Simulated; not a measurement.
## Be on the Si site (Be_Si) (metastable 2H silicon carbide host)

These are PBE, PAW (plane waves to 420 eV) values and carry that method's errors. A 3×2×2 supercell of 96 sites was used; the energies come from a 2×2×2 shifted sampling of its zone. Site at the start: the Si site. Finite-size correction: monopole term and site-potential alignment. Dielectric constants: PBE linear response of the host. Host gap at this level: 2.31 eV. Finite-size and sampling errors can reach tenths of an eV here. Levels are measured in PBE's own, too narrow, gap. Spin–orbit coupling is left out. Each state is the lowest found from its start.

Formation energies E_f are given with the Fermi level at the valence-band maximum. Chemical conditions: C-rich (Δμ(Si) = -0.40 eV, Δμ(Be) = -0.35 eV, bounded by Be2C (Fm-3m); only phases computed here count, gases as isolated molecules at 0 K); Si-rich (Δμ(Si) = 0.00 eV, Δμ(Be) = -0.15 eV, bounded by Be2C (Fm-3m); only phases computed here count, gases as isolated molecules at 0 K). Reference phases: Be: hcp Be, Si: silicon.

Charges from +1 to −2 were run; one beyond them could lie lower near a band edge.

```json
[
 {"charge": "+1*", "moment (μB)": "1.0", "largest move off a lattice site (Å)": "0.09", "image correction with alignment (eV)": "–", "E_f, C-rich (eV)": "–", "E_f, Si-rich (eV)": "–", "above the lowest spin state (eV)": "0.00"},
 {"charge": "0", "moment (μB)": "0.0", "largest move off a lattice site (Å)": "0.07", "image correction with alignment (eV)": "0.00", "E_f, C-rich (eV)": "3.56", "E_f, Si-rich (eV)": "3.76", "above the lowest spin state (eV)": "0.00"},
 {"charge": "0", "moment (μB)": "not spin-polarised", "largest move off a lattice site (Å)": "0.07", "image correction with alignment (eV)": "0.00", "E_f, C-rich (eV)": "3.56", "E_f, Si-rich (eV)": "3.76", "above the lowest spin state (eV)": "0.00"},
 {"charge": "−1", "moment (μB)": "1.0", "largest move off a lattice site (Å)": "0.07", "image correction with alignment (eV)": "0.32", "E_f, C-rich (eV)": "3.77", "E_f, Si-rich (eV)": "3.97", "above the lowest spin state (eV)": "0.00"},
 {"charge": "−2", "moment (μB)": "not spin-polarised", "largest move off a lattice site (Å)": "0.05", "image correction with alignment (eV)": "0.95", "E_f, C-rich (eV)": "4.39", "E_f, Si-rich (eV)": "4.59", "above the lowest spin state (eV)": "0.00"}
]
```

* At this level the carrier isn't localised at the defect: at charge +1 holes occupy the valence band. Such a state is shallow or no state of the defect, and this cell gives it no level.

Starting moments that weren't kept: charge 0 began with 2 μB and ended with 0.0.

Transition levels above the valence-band maximum: ε(0/−1) = 0.20 eV; ε(−1/−2) = 0.63 eV. On the lower envelope of the bound states, inside the gap: (0/−1) at 0.20 eV; (−1/−2) at 0.63 eV.

Flagged in the runs: a host whose relaxation on this sampling wasn't shown to rest.
